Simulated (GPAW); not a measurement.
Worked example: self-consistent single point of ZrSe₂ (P-3m1, 3 atoms in the cell) in GPAW.

Computed with PBE, GPAW PAW datasets PBE (gpaw-data 1.0.1) (plane waves; GPAW 25.7.0).

The change in words: lattice scaled by 0.98. Reference geometry:
```xyz
3
Lattice="3.7429 0.0000 0.0000 -1.8715 3.2415 0.0000 0.0000 0.0000 6.2854" Properties=species:S:1:pos:R:3 pbc="T T T"
Zr     0.0000     0.0000     0.0000
Se     1.8715     1.0805     4.7510
Se     0.0000     2.1610     1.5344
```

Reference input (self-consistent single point, DFT PBE, plane waves, GPAW PAW datasets PBE (gpaw-data 1.0.1)): mode = pw; ecut = 550 eV; xc = PBE; kpts = 8 8 4; mesh shift (steps) = 0 0 0; occupations.name = fermi-dirac; occupations.width = 0.05 eV; nbands = -8; convergence.density = 1e-05 e/electron; convergence.bands = -6; symmetry.symmorphic = false; symmetry.tolerance = 0.0005. This run's input differs from it in these lines:

```diff
@@ -5,5 +5,5 @@
 atoms = Atoms(['Zr', 'Se', 'Se'],
-              cell=[[3.742930, 0.000000, 0.000000],
-                    [-1.871465, 3.241473, 0.000000],
-                    [0.000000, 0.000000, 6.285352]],
+              cell=[[3.668071, 0.000000, 0.000000],
+                    [-1.834036, 3.176644, 0.000000],
+                    [0.000000, 0.000000, 6.159645]],
               scaled_positions=[[0.000000, 0.000000, 0.000000],
```

Log, with long lists cut:

```
     iter     time        total  log10-change:
                         energy   eigst   dens
iter:   1 --:--:--   -18.471974   +0.53
iter:   2 --:--:--   -18.463389   -0.47  -1.17
iter:   3 --:--:--   -18.243183   -1.38  -1.19
iter:   4 --:--:--   -18.181453   -1.60  -1.36
iter:   5 --:--:--   -18.244711   -1.99  -1.60
iter:   6 --:--:--   -18.251262   -2.45  -1.74
iter:   7 --:--:--   -18.186897   -2.23  -1.71
iter:   8 --:--:--   -18.185841   -3.17  -2.49
iter:   9 --:--:--   -18.185917c  -4.04  -2.79
iter:  10 --:--:--   -18.185645c  -4.45  -2.85
iter:  11 --:--:--   -18.185643c  -5.35  -3.56
iter:  12 --:--:--   -18.185641c  -5.91  -3.84
iter:  13 --:--:--   -18.185635c  -6.15  -3.59
iter:  14 --:--:--   -18.185636c  -6.82  -3.99
iter:  15 --:--:--   -18.185634c  -6.66  -3.97
iter:  16 --:--:--   -18.185634c  -7.17  -4.06
iter:  17 --:--:--   -18.185635c  -8.02c -4.20
iter:  18 --:--:--   -18.185636c  -7.39  -4.31
iter:  19 --:--:--   -18.185636c  -8.41c -4.46
iter:  20 --:--:--   -18.185636c  -8.34c -4.51
iter:  21 --:--:--   -18.185636c  -8.91c -4.69
iter:  22 --:--:--   -18.185636c  -8.34c -4.74
iter:  23 --:--:--   -18.185636c  -8.94c -4.91
iter:  24 --:--:--   -18.185636c  -8.78c -4.93
iter:  25 --:--:--   -18.185636c  -9.46c -5.39c
Converged after 25 iterations.

Dipole moment: (-0.000000, -0.000000, 0.000000) |e|*Ang

Energy contributions relative to reference atoms: (reference = -230100.635496)

Kinetic:        +41.609171
Potential:      -40.542515
External:        +0.000000
XC:             -19.508712
Entropy (-ST):   -0.001074
Local:           +0.256957
SIC:             +0.000000
--------------------------
Free energy:    -18.186173
Extrapolated:   -18.185636

Showing only first 2 kpts
 Kpt  Band  Eigenvalues  Occupancy
  0    10      6.46882    1.80978
  0    11      6.46883    1.80976
  0    12      7.50463    0.00000
  0    13      7.50478    0.00000

  1    10      6.39585    1.95232
  1    11      6.39586    1.95231
  1    12      7.49176    0.00000
  1    13      7.49191    0.00000

Fermi level: 6.58146

Gap: 0.222 eV
Transition (v -> c):
   [... lines left out ...]
Direct gap: 1.036 eV
Transition at: (s=0, k=0, n=11, [0.00, 0.00, 0.00])
Energy (eV): -18.185636

Forces in eV/Ang:
  0 Zr   -0.00000    0.00000    0.00000
  1 Se    0.00000    0.00000   -1.51035
  2 Se   -0.00000   -0.00000    1.51035

Stress tensor:
    -0.068868    -0.000000     0.000000
    -0.000000    -0.068868    -0.000000
     0.000000    -0.000000    -0.069902
Stress (GPa, Voigt): [-11.0339 -11.0339 -11.1996  -0.       0.      -0.    ]
```

The run converged in 25 iterations. GPAW prints stress with tension positive. Against the reference run the free energy rises by 73.8 meV/atom, the pressure goes from 4.79 to 11.09 GPa, the largest force goes from 0.709 to 1.510 eV/Å and the gap on the mesh narrows to 0.22 eV, against 0.35 eV before.

The starting cell comes from a database of computed structures (which also holds hypothetical and non-ambient phases and stackings), without a prior relaxation at this level. Its lattice was rescaled by a random factor within 2.5 % of one. For this run, on top of that: lattice scaled by 0.98. With a pressure of about 11 GPa the cell is away from its equilibrium volume at this level. Forces in this geometry exceed 1 eV/Å. The Fermi level lies inside the gap, and the partial occupations at the valence band edge come from the Fermi-Dirac smearing of 0.05 eV, not from overlapping bands.

Cost on one core of a shared machine: roughly 50 s.
